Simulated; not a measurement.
Start from GaS in the beta-GaS type structure (space group P6_3/mmc, No. 194; a = 3.5793 Å, c = 15.5652 Å; layered, stacked along the Cartesian z axis).

It is then changed as follows: a negative pressure, −1 GPa.

The values are results of r2SCAN+rVV10 (PAW; 500 eV plane waves; without spin-orbit coupling), not measurements.

Base, band edges from the VBM (valence, conduction): K -2.08, 2.00; H -1.96, 2.22; M -1.74, 1.86; L -1.99, 2.07; A -0.67, 2.60; Γ 0.00, 2.24 eV.

Q: Give the band edges at the high-symmetry points of the new zone, measured from its valence-band maximum.

A: 
| point | valence edge (eV) | conduction edge (eV) |
|---|---|---|
| Γ | 0.00 | 2.33 |
| M | -1.61 | 2.11 |
| K | -1.91 | 2.31 |
| A | -0.53 | 2.63 |
| L | -1.76 | 2.26 |
| H | -1.84 | 2.47 |

The gap is 2.11 eV, indirect, Γ → M.

Load acts through the strain it causes; cell and atoms are relaxed under it. Semilocal Kohn–Sham gaps tend to fall short of experiment. Stability against distortions was not tested.
